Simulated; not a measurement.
# Point defect Cr on the Mg site + O vacancy (Cr_Mg+V_O) in rock-salt MgO

Level of theory: PBE, PAW (plane waves to 420 eV). The supercell holds 64 host sites (2×2×2 repeats of a cell of 8 atoms), with a 2×2×2 shifted k-point sampling for the final energies. Sites at the start: the Mg site; O 2.13 Å away. Charged cells carry a point-charge image correction with potential alignment at far atoms. Dielectric constants: PBE linear response of the host. Host gap at this level: 4.46 eV. Finite-size and sampling errors can reach tenths of an eV here. Levels are measured in PBE's own, too narrow, gap. Spin–orbit coupling is left out, and no Hubbard U is applied to the open shells. Each state is the lowest found from its start.

Formation energies E_f are given with the Fermi level at the valence-band maximum. Chemical conditions: O-rich (Δμ(Mg) = -5.37 eV, Δμ(O) = 0.00 eV, Δμ(Cr) = -5.71 eV, bounded by CrO2 (P4_2/mnm); only phases computed here count, gases as isolated molecules at 0 K). Reference phases: Cr: bcc Cr, antiferromagnetic, Mg: hcp Mg, O: O2 molecule in a box.

The name describes the start; the neighbours show where the atoms ended.

Charges with a result: +2, +1, 0, −1. Others weren't obtained, and one of them could lie lower, also by skipping a charge.

```csv
charge,moment (μB),point group,largest move off a lattice site (Å),neighbours of the last Cr atom of the defect at the end (Å),image correction with alignment (eV),"E_f, O-rich (eV)",above the lowest spin state (eV)
+2,4.0,C4v,0.15,"O 2.04, O 2.04, O 2.04, O 2.04, O 2.06",0.84,4.44,0.00
+2†,not spin-polarised,–,0.17,"O 1.96, O 1.97, O 1.97, O 1.97, O 2.22",0.81,–,2.15
+1,3.0,C4v,0.07,"O 2.06, O 2.06, O 2.06, O 2.06, O 2.20",0.21,6.19,0.00
+1,3.0,C4v,0.07,"O 2.06, O 2.06, O 2.06, O 2.06, O 2.20",0.21,6.19,0.00
0,4.0,C4v,0.12,"O 2.11, O 2.11, O 2.11, O 2.11, O 2.36",0.00,9.87,0.00
0†,not spin-polarised,–,0.17,"O 2.13, O 2.13, O 2.13, O 2.13, O 2.30",0.00,11.30,1.43
−1†,5.0,–,0.54,"O 2.30, O 2.30, O 2.30, O 2.31",0.18,–,0.00
−1†,5.0,–,0.54,"O 2.30, O 2.30, O 2.30, O 2.31",0.18,–,0.00
```

† Not settled in this cell, so no level is given: charge −1: level within 0.1 eV of a band edge or past it.

Point groups are those of the whole cell at tolerances of 0.03 and 0.1 Å ("near" where only the looser one holds); none is given for unsettled states.

Starting moments that weren't kept: charge +1 began with 1 μB and ended with 3.0; charge +1 began with 5 μB and ended with 3.0; charge −1 began with 3 μB and ended with 5.0; charge −1 began with 1 μB and ended with 5.0.

Transition levels above the valence-band maximum: ε(+2/+1) = 1.75 eV; ε(+1/0) = 3.68 eV. On the lower envelope of the bound states, inside the gap: (+2/+1) at 1.75 eV; (+1/0) at 3.68 eV.

Flagged in the runs: a strain field that reaches the edge of the cell.

All states together cost very roughly 2.5 core-hours.
